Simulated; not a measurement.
We look at the energy change on adding 2 H to slab B from H2 (gas). Reaction: cell B + H2 (gas) → cell A. A negative value means that the right-hand side lies lower.

Cell A: a slab of Al (fcc, Fm-3m) cut along (111), 47 atoms, hexagonal cell of 8.57 Å (63.6 Å²), symmetry Cm within 0.02 Å, 11.4 Å thick under 15 Å of vacuum, in-plane vectors held at the crystal's; planes from bottom to top: Al9 × 5 | H2, its two faces unlike (dipole correction applied); added, foreign or displaced atoms, above the top plane: two times H bound to 1 Al at 1.62 Å; against B it holds 2 H more, on a cell with nine atoms a plane; spin state with PBE: run without spin, k-point mesh 5×5×1.
```
Al45H2
1.0
    8.57249     0.00000     0.00000
    4.28625     7.42399     0.00000
    0.00000     0.00000    26.43013
Al H
45 2
Direct
  0.88952   0.22323   0.29906
  0.22058   0.22323   0.29906
  0.55586   0.22162   0.29881
  0.88959   0.55416   0.29900
  0.22283   0.55576   0.29916
  0.55474   0.55576   0.29916
  0.88774   0.88934   0.29867
  0.22259   0.88815   0.29934
  0.55625   0.88934   0.29867
  0.99956   0.99989   0.38911
  0.33388   0.99989   0.38911
  0.66665   0.00003   0.38832
  0.00012   0.33309   0.38834
  0.33400   0.33272   0.38914
  0.66661   0.33272   0.38914
  0.99946   0.66744   0.38918
  0.33327   0.66680   0.38843
  0.66643   0.66744   0.38918
  0.11117   0.11099   0.47739
  0.44442   0.11104   0.47781
  0.77787   0.11104   0.47781
  0.11094   0.44439   0.47743
  0.44443   0.44447   0.47727
  0.77800   0.44439   0.47743
  0.11127   0.77771   0.47726
  0.44436   0.77771   0.47726
  0.77788   0.77757   0.47788
  0.89077   0.22393   0.56691
  0.21863   0.22393   0.56691
  0.55610   0.22114   0.56577
  0.89079   0.55176   0.56692
  0.22399   0.55692   0.56638
  0.55242   0.55692   0.56638
  0.88774   0.88924   0.56589
  0.22380   0.88573   0.56634
  0.55636   0.88924   0.56589
  0.99862   0.99886   0.65429
  0.33585   0.99886   0.65429
  0.66670   0.99993   0.65492
  0.00004   0.33326   0.66680
  0.33580   0.33194   0.65428
  0.66559   0.33194   0.65428
  0.99884   0.66899   0.65428
  0.33365   0.66603   0.66886
  0.66551   0.66899   0.65428
  0.99809   0.33715   0.72808
  0.33400   0.66532   0.73008
```

Cell B: a slab of Al (fcc, Fm-3m) cut along (111), 45 atoms, hexagonal cell of 8.57 Å (63.6 Å²), symmetry P-3m1 within 0.02 Å, 9.5 Å thick under 16 Å of vacuum, in-plane vectors held at the crystal's; planes from bottom to top: Al9 × 5; all atoms within 0.5 Å of the crystal's sites, so no reconstruction; spin state with PBE: run without spin, k-point mesh 5×5×1.

Reference: an isolated H2 molecule (singlet) in a box of 11 × 11 × 13 Å.

Plane-wave PAW calculations with the program, its default PAW set, cutoff 420 eV, 500 eV for r2SCAN. The structures are at rest with PBE, within the held lattices; other levels are single points on them. Neutral cells; Fermi-Dirac smearing of at most 0.10 eV in the solids, energies taken to zero width. The lattices are those relaxed with PBE, so at other levels the solids can be strained, which adds to the spread. Larger cells are relaxed from a start prepared with the learned potential CHGNet, on a coarser mesh till forces fall under 0.03 eV/Å, which some starts already meet. A dispersion term (D3(BJ), or D4 for r2SCAN) was computed beside these levels and is taken off wherever the name lacks it. Static lattices, no vibrational contributions. No structure search was made; lower ones may exist. Values are for these cell sizes. Cell A has symmetry Cm within 0.02 Å and got no random move, so less symmetric positions, which may lie lower, weren't tried.

Q: Estimate the value that r2SCAN returns for this input.

A: 0.61 eV, for cell B + H2 (gas) → cell A.

Q: List the value at the remaining levels and say how far they part.

A: 
```csv
Level,value (eV),less r2SCAN
PBE,0.66,0.05
```

The levels shown span 0.05 eV, from r2SCAN (0.61) to PBE (0.66).
